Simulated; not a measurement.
Base system: Co in the hcp (Mg type) structure (space group P6_3/mmc, No. 194; a = 2.456 Å, c = 3.972 Å; ferromagnetic; relaxed with 0.1 eV smearing). Axes: x lies along a and z along c of the hexagonal cell.

The values are results of PBEsol (PAW, without spin-orbit coupling), earlier PAW set, not measurements.

For the base:

Pressure: 0.0 GPa

One thing is altered: uniaxial strain ε_yy = −2.00 %, all other strain components held at zero; the atoms relax in the strained cell.

Q: What happens to the energy relative to the base?

A: The energy grows by 5.6 meV/atom.

Q: Estimate the effect on the pressure.

A: The pressure (mean of the normal stresses, compression positive) goes from zero to 5.2 GPa.

Both cells are ferromagnetic, as real hcp cobalt is. Stability against distortions was not tested.
